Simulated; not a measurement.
HgSe under a change: biaxial strain −0.96 %, plane normal [111], relaxed out of plane

Take HgSe in the zinc blende structure (space group F-43m, No. 216; a = 6.183 Å) as the base. Axes: x, y, z lie along the cube axes.

It is then changed as follows: biaxial strain −0.96 %, plane normal [111], relaxed out of plane (Cartesian); in-plane vectors clamped, the third vector and the atoms free.

The values are results of r2SCAN, no spin-orbit coupling, not measurements. k-mesh 9×9×9 (Γ-centred); smearing 0.05 eV (Fermi–Dirac).

Volume per atom: 29.25 Å³ (base 29.55 Å³)
Space group: R3m (No. 160) (base F-43m (No. 216))
Shortest interatomic distance: 2.667 Å (base 2.678 Å)
Energy relative to the base (free energy F): +1.4 meV/atom
Pressure (mean of the normal stresses, compression positive): 0.5 GPa (base 0.0 GPa)
Band gap: zero (base zero)
Out-of-plane strain: +0.89 % (rough)
Mean in-plane stress (compression positive): +0.8 GPa (rough)

The mesh was chosen for an insulator and is coarse for the gapless case. Without a gap, meshes like the base's 9×9×9 leave anisotropic stresses uncertain by several tenths of a GPa, and small strain energies with them. With Hg present, leaving out spin-orbit coupling can change the band edges. No phonon test of stability was made. The final runs are not spin-polarised. The zero or small gap of HgSe can change with the level of theory.
